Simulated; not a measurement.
Start from ZnCu in the CsCl type structure (space group Pm-3m, No. 221; a = 2.9642 Å; relaxed with 0.1 eV smearing). Axes: x, y, z lie along the cube axes.

The values are results of PBE, PAW, 420 eV (spin-orbit coupling left out), not measurements.

For the base:

| Item | Result |
|---|---|
| Shortest interatomic distance | 2.567 Å |

Modification: compressive biaxial strain of 2.08 % in the plane normal to [111], as in epitaxy on a mismatched substrate; the out-of-plane cell vector and the atoms relax.

Q: How does this affect the in-plane stress, out-of-plane strain and shortest interatomic distance?

A: The mean in-plane stress (compression positive) amounts to +5.8 GPa; the out-of-plane strain comes out as +1.22 %; the shortest interatomic distance falls by 0.044 Å (2.567 Å → 2.523 Å).

Stability against distortions was not tested. The final runs are not spin-polarised.
